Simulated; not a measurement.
Step 3 of the relaxation of Ru on the Zr site in polar orthorhombic ZrO2, charge −1: positions (Å) and forces (eV/Å). Method: PBE, PAW (plane waves to 420 eV). 2×2×2 shifted k-points, spin-polarised from a moment of 1 μB. The relaxation began from the geometry relaxed at the charge before, with small random moves.

```
96
Lattice="10.6476 0.0000 0.0000 0.0000 10.1959 0.0000 0.0000 0.0000 10.2564" Properties=species:S:1:pos:R:3:forces:R:3 pbc="T T T"
Ru     0.2679     1.2924     1.4941    1.5769   -0.3576    0.4440
Zr     2.5198     1.3490     3.8921   -0.1920   -0.0231   -0.0138
Zr     2.7995     3.7378     1.3369   -0.1682   -0.2662   -0.1043
Zr     5.1657     3.7498     3.8911    0.0090   -0.0920   -0.0413
O      0.7384     0.3062     3.2221   -0.1767    0.0739   -0.0380
O      1.1278     2.6294     0.1119    0.1575    0.5327   -0.5623
O      1.4529     2.7606     2.6787   -0.3157   -0.3089   -0.3378
O      1.9246     0.2184     0.4751   -0.3626    0.2991    0.4849
O      3.3815     4.7652     3.1502    0.0341   -0.0452   -0.0036
O      3.8215     2.3603     0.0590   -0.0290    0.1672    0.0590
O      4.1126     2.3747     2.6222    0.0154    0.0459    0.0134
O      4.5789     4.7661     0.5870    0.0512    0.0368   -0.0280
Zr     0.1787     1.3609     6.4363   -0.0236   -0.0376   -0.0108
Zr     2.4798     1.3311     9.0349   -0.3546    0.1153    0.0568
Zr     2.8281     3.7342     6.4592   -0.1758   -0.0484    0.0308
Zr     5.1554     3.7472     9.0244   -0.0149   -0.0307   -0.0484
O      0.7373     0.3052     8.2039    0.0313    0.0643   -0.0038
O      1.2208     2.7411     5.1909    0.0278   -0.0078    0.1249
O      1.4634     2.7204     7.7737    0.0632    0.0691   -0.0542
O      1.9625     0.3305     5.7031    0.0501   -0.0124   -0.0478
O      3.3812     4.7629     8.2693    0.0745   -0.0067    0.0165
O      3.8798     2.3734     5.1863   -0.0056   -0.0085   -0.0377
O      4.1379     2.3758     7.7452   -0.0141    0.0418    0.0159
O      4.5997     4.7696     5.7022    0.0455    0.0438    0.0150
Zr     0.1596     6.4456     1.3412   -0.1362    0.0255    0.0247
Zr     2.4954     6.4414     3.9117   -0.1177    0.0588   -0.0337
Zr     2.8163     8.8153     1.3078   -0.1088    0.0195    0.2238
Zr     5.1645     8.8336     3.8847    0.0182    0.0410   -0.0413
O      0.7258     5.4220     3.1494    0.0364    0.0445    0.0106
O      1.1971     7.7810     0.0591    0.0812   -0.0530    0.0485
O      1.4670     7.8178     2.6387    0.0523    0.0498   -0.0739
O      1.9234     5.4028     0.5751    0.0893   -0.0588   -0.0198
O      3.4078     9.8818     3.1025   -0.0057   -0.0699   -0.0191
O      3.8629     7.4623     0.0436    0.0600   -0.0567   -0.0021
O      4.1287     7.4579     2.6191    0.0237   -0.0105   -0.0352
O      4.6010     9.8602     0.5598   -0.0456   -0.0865   -0.0132
Zr     0.1481     6.4297     6.4985    0.0463    0.0256   -0.0246
Zr     2.4927     6.4378     9.0165   -0.1931   -0.0110   -0.0094
Zr     2.8290     8.8382     6.4693   -0.1291    0.0201   -0.0385
Zr     5.1707     8.8390     9.0119    0.0316    0.0303   -0.0076
O      0.7141     5.4104     8.2866    0.0634    0.0271    0.0033
O      1.1900     7.8106     5.2088    0.0480   -0.0555    0.0303
O      1.4851     7.8142     7.7626    0.0187   -0.0470    0.0009
O      1.9540     5.4351     5.7297    0.0054   -0.0449    0.0367
O      3.4045     9.8658     8.2614   -0.0132   -0.0449   -0.0437
O      3.8609     7.4794     5.1795    0.0462    0.0057    0.0107
O      4.1356     7.4706     7.7370    0.0307   -0.0367    0.0290
O      4.6080     9.8727     5.6944    0.0197   -0.0320   -0.0092
Zr     5.4533     1.3418     1.3280    0.0751   -0.0288    0.0572
Zr     7.8266     1.3644     3.8637    0.1880   -0.1348   -0.0286
Zr     8.1153     3.7414     1.3175    0.2094   -0.0766    0.0505
Zr    10.4718     3.7151     3.8525   -0.0169   -0.1307   -0.0722
O      6.0567     0.3292     3.1467   -0.0670   -0.0371   -0.0240
O      6.4455     2.7023     0.0617   -0.0479    0.0668   -0.0159
O      6.7623     2.7348     2.6149   -0.0501   -0.0006    0.0393
O      7.2543     0.3470     0.5940   -0.0918    0.0664   -0.0102
O      8.7123     4.7501     3.1521   -0.0770    0.0686   -0.0091
O      9.0344     2.5462    -0.0636   -0.1795   -0.0574   -0.0501
O      9.4228     2.3430     2.5448    0.0813   -0.0504    0.0110
O      9.9051     4.8118     0.5767   -0.0027    0.0016   -0.0026
Zr     5.4954     1.3539     6.4580    0.0549   -0.0033   -0.0670
Zr     7.8192     1.3698     9.0304    0.0977   -0.1002    0.0207
Zr     8.1625     3.7472     6.4504    0.1453   -0.0888   -0.0682
Zr    10.4647     3.6935     9.0589    0.2222   -0.0170    0.1482
O      6.0478     0.3233     8.2625   -0.0599   -0.0347   -0.0436
O      6.5364     2.7245     5.1776   -0.0332    0.0274    0.0018
O      6.7958     2.7348     7.7504   -0.0693    0.0390   -0.0401
O      7.2807     0.3388     5.7134   -0.0572    0.0151    0.0164
O      8.7215     4.7959     8.2245   -0.0577    0.0963   -0.0025
O      9.2045     2.3708     5.1494   -0.0829    0.0350   -0.0226
O      9.4587     2.3659     7.7110   -0.0217    0.0076   -0.0262
O      9.9357     4.7650     5.6890   -0.0345    0.0152    0.0337
Zr     5.4884     6.4555     1.3105    0.0533    0.0706    0.0937
Zr     7.8229     6.4553     3.8914    0.1318    0.0101   -0.0506
Zr     8.1710     8.8840     1.3417    0.1898    0.1829    0.0214
Zr    10.4753     8.8129     3.9246    0.0088    0.1230   -0.0821
O      6.0547     5.4290     3.1324   -0.0488   -0.0387   -0.0216
O      6.5299     7.8304     0.0493   -0.0847   -0.0288   -0.0327
O      6.7902     7.8236     2.6164   -0.1111   -0.0130   -0.0356
O      7.2477     5.4267     0.5519   -0.0710    0.0866   -0.0211
O      8.7095     9.8433     3.1804   -0.1099    0.0458    0.0590
O      9.1875     7.5178     0.0830   -0.0640   -0.1017   -0.0810
O      9.4413     7.4596     2.6422    0.0247   -0.0968   -0.0209
O      9.9321     9.9324     0.6022   -0.1688   -0.0582    0.0498
Zr     5.4950     6.4474     6.4554    0.0202    0.0424   -0.0226
Zr     7.8472     6.4639     9.0202    0.1003    0.0341    0.0670
Zr     8.1555     8.8605     6.4784    0.1781    0.0546   -0.0385
Zr    10.5091     8.8965     9.0734   -0.0960    0.1621    0.1616
O      6.0522     5.4299     8.2699   -0.0401   -0.0078   -0.0040
O      6.5242     7.8216     5.1786   -0.0399   -0.0364    0.0295
O      6.7971     7.8156     7.7383   -0.0275   -0.0453    0.0696
O      7.2605     5.4201     5.6920   -0.0588    0.0149    0.0507
O      8.7096     9.8727     8.3010   -0.0620   -0.0040   -0.1130
O      9.1750     7.4660     5.2058   -0.0315   -0.0184    0.0751
O      9.4676     7.4980     7.7819   -0.0128   -0.0338   -0.0263
O      9.9331     9.8585     5.7318   -0.0303   -0.0077    0.0000
```

The cell's energy here lies 0.23 eV above the relaxed end, reached after 8 steps.
